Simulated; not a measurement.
# A computed series for CsPbCl3: pressure series

The reference is CsPbCl$_{3}$ in the cubic perovskite structure (space group Pm-3m, No. 221; a = 5.7356 Å).

Cell and atoms are relaxed at each pressure.

Levels (PAW): PBE (420 eV, without spin-orbit coupling); r2SCAN (500 eV, scalar-relativistic without spin-orbit coupling).

The base cell above is that of PBE; each level relaxes its own structures.

```csv
case,"volume per atom, PBE","volume per atom, r2SCAN"
pressure −2 GPa,42.60 Å³,40.46 Å³
pressure −1 GPa,39.74 Å³,?
pressure 3 GPa,33.91 Å³,33.17 Å³
pressure 7 GPa,30.86 Å³,30.40 Å³
pressure 15 GPa,27.27 Å³,?
pressure 30 GPa,23.57 Å³,?
pressure 50 GPa,20.78 Å³,20.79 Å³
pressure 75 GPa,18.56 Å³,18.59 Å³
pressure 100 GPa,17.09 Å³,?
```

**Question.** Complete the table.

**Answer.** 
- pressure −1 GPa, volume per atom, r2SCAN: 38.19 Å³
- pressure 15 GPa, volume per atom, r2SCAN: 27.04 Å³
- pressure 30 GPa, volume per atom, r2SCAN: 23.49 Å³
- pressure 100 GPa, volume per atom, r2SCAN: 17.15 Å³

The two levels differ by at most about 2.14 Å³. They put the cases in the same order.

The mesh was chosen for an insulator and is coarse for the gapless case. Load acts through the strain it causes; cell and atoms are relaxed under it. Whether these cells are dynamically stable was not tested. Competing high-pressure phases were not computed. The final runs are not spin-polarised. Many cubic perovskites are stable only at high temperature; tilts and polar distortions were not tested. This is not the structure that CsPbCl3 has at room temperature and ambient pressure.
